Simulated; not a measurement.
Consider ZnF₂ in the rutile structure (space group P4_2/mnm, No. 136).

```xyz
6
Lattice="4.8011 0.0000 0.0000 0.0000 4.8011 0.0000 0.0000 0.0000 3.1749" Properties=species:S:1:pos:R:3 pbc="T T T"
Zn     0.0000     0.0000     0.0000
Zn     2.4006     2.4006     1.5875
F      1.4615     1.4615     0.0000
F      3.8620     0.9391     1.5875
F      0.9391     3.8620     1.5875
F      3.3397     3.3397     0.0000
```

Cartesian axes are those of the cell as printed.

Level of theory: PBE, spin-orbit coupling left out.

The change: the cell is stretched by 1.20 % along x with no lateral relaxation; the atoms relax in the strained cell.

Question: What happens to the energy relative to the base and stress?

Answer: The energy rises by 0.6 meV/atom; the stress (xx, yy, zz, yz, xz, xy; compression positive) amounts to (-1.28, -0.89, -0.95, 0.00, 0.00, 0.00) GPa.

Stability against distortions was not tested.
